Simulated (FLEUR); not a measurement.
A self-consistent single point of RbMg6Cu (Amm2, 8 atoms in the cell) with FLEUR.

Method: FLEUR with PBEsol, all-electron FLAPW (FLEUR), scalar-relativistic valence.

The change in words: lattice scaled by 0.98. Reference geometry:
```
RbMg6Cu
1.0
    5.26295     0.00000     0.00000
    0.00000     3.26290     5.87026
    0.00000    -3.26290     5.87026
Rb Mg Cu
1 6 1
Cartesian
  2.63148   0.00000   7.83575
  2.63148   1.66147   4.90566
  2.63148  -1.66147   4.90566
  0.00000   1.79153   6.82911
  0.00000  -1.79153   6.82911
  0.00000   0.00000   3.83281
  0.00000   0.00000   9.93437
  2.63148   0.00000   1.88952
```

Reference input (self-consistent single point, DFT, PBEsol, all-electron FLAPW (FLEUR), scalar-relativistic valence): Kmax = 3.9 1/bohr; GmaxXC = 13.7 1/bohr; xcFunctional = PBEs; jspins = 1; l_soc = F; mode = hist; fermiSmearingEnergy = 0.00367493 Htr; mesh (inpgen div1-3) = 4 3 3; inpgen gamma flag = true; Gmax = 13.7 1/bohr; numbands = 0; maxIterBroyd = 99. This run's input differs from it in these lines:

```diff
@@ -4,5 +4,5 @@
 1.0000000000 0.0000000000 0.0000000000
-0.0000000000 0.6199754890 1.1153944081
-0.0000000000 -0.6199754890 1.1153944081
-9.9455341076
+0.0000000000 0.6199754890 1.1153944662
+0.0000000000 -0.6199754890 1.1153944662
+9.7466234254
 1.0 1.0 1.0
@@ -50,5 +50,5 @@
          <bravaisMatrix>
-            <row-1>    9.9455341076000003     0.0000000000000000     0.0000000000000000</row-1>
-            <row-2>    0.0000000000000000     6.1659873717254889    11.0931931291848649</row-2>
-            <row-3>    0.0000000000000000    -6.1659873717254889    11.0931931291848649</row-3>
+            <row-1>    9.7466234253999993     0.0000000000000000     0.0000000000000000</row-1>
+            <row-2>    0.0000000000000000     6.0426676242612194    10.8713298328264472</row-2>
+            <row-3>    0.0000000000000000    -6.0426676242612194    10.8713298328264472</row-3>
          </bravaisMatrix>
```

The program printed (abridged):

```
 Iteration:     1   Distance:       9.91433028 me/bohr^3
 Iteration:     2   Distance:       5.28138961 me/bohr^3
 Iteration:     3   Distance:       2.70526822 me/bohr^3
 Iteration:     4   Distance:       3.29325173 me/bohr^3
 Iteration:     5   Distance:       1.79450134 me/bohr^3
   [... 11 lines left out ...]
 Iteration:    17   Distance:       0.00013543 me/bohr^3
 Iteration:    18   Distance:       0.00008935 me/bohr^3
 Iteration:    19   Distance:       0.00003715 me/bohr^3
 Iteration:    20   Distance:       0.00000635 me/bohr^3
 Reset of history
 Run finished successfully
 Stop message:
   Structural relaxation: new displacements generated

[file out, last iteration]
             iter=     21
[...]
          total density-effective poten   -9.2761769221E+03
          total charge density-energy d   -2.6123994747E+02
 Updated energy parameters for spin:           1
[...]
 fermi energy and band-weighting factors:

[...]
FERMIE:
          first approx. to ef    (T=0)  :   0.153622 htr   (energy of the highest occ. eigenvalue)
          number of occ. states  (T=0)  :        484
          first approx. to seigv (T=0)  : -84.753252 htr
          sum of weights of occ. states :  40.055556
          sum of semicore charge        :   0.000000 e
FERHIS:  Fermi-Energy by histogram:
          bandgap                     :   0.002591 htr
   [... lines left out ...]
          charge neutrality (T=0)     :   0.111111    (zero if the highest occ. eigenvalue is "entirely" occupied)
     EF_NEWTON:  Adjust Fermi-Energy by Newton-Method.
 Direct bandgap for spin            1 :    1.5325103189962941E-002  Htr
 ---->    free energy=                     -5832.6634722147 htr
   [... lines left out ...]
 TOTAL FORCE FOR ATOM TYPE=  4  X=  0.000   Y=  0.000   Z=  7.098
                       FX_TOT= 0.000000 FY_TOT= 0.000000 FZ_TOT=-0.000981
 TOTAL FORCE FOR ATOM TYPE=  5  X=  0.000   Y=  0.000   Z= -3.345
                       FX_TOT= 0.000000 FY_TOT= 0.000000 FZ_TOT=-0.002294
 TOTAL FORCE FOR ATOM TYPE=  6  X=  4.873   Y=  0.000   Z=  3.499
                       FX_TOT= 0.000000 FY_TOT= 0.000000 FZ_TOT=-0.001817
```

The run converged in 20 iterations. FLEUR gives forces in its relaxation mode, with a further iteration, so its stop message speaks of a relaxation. Against the reference run the free energy falls by 1.0 meV/atom and the largest force goes from 0.125 to 0.144 eV/Å.

The starting cell comes from a database of computed structures (which also holds hypothetical and non-ambient phases and stackings), without a prior relaxation at this level. For this run, on top of that: lattice scaled by 0.98. Spin polarisation is off. Values depend on the basis (sphere radii, cutoffs, local orbitals) and on the 4 × 3 × 3 k-mesh, which need not be converged. For a metal this mesh is coarse, and its error can be as large as the energy change of 1.0 meV/atom, so the sign of that change isn't settled. The log's line on a gap gives a spacing of levels on this mesh, which the program prints for metals too.

Cost on one core of a shared machine: roughly 7 min.
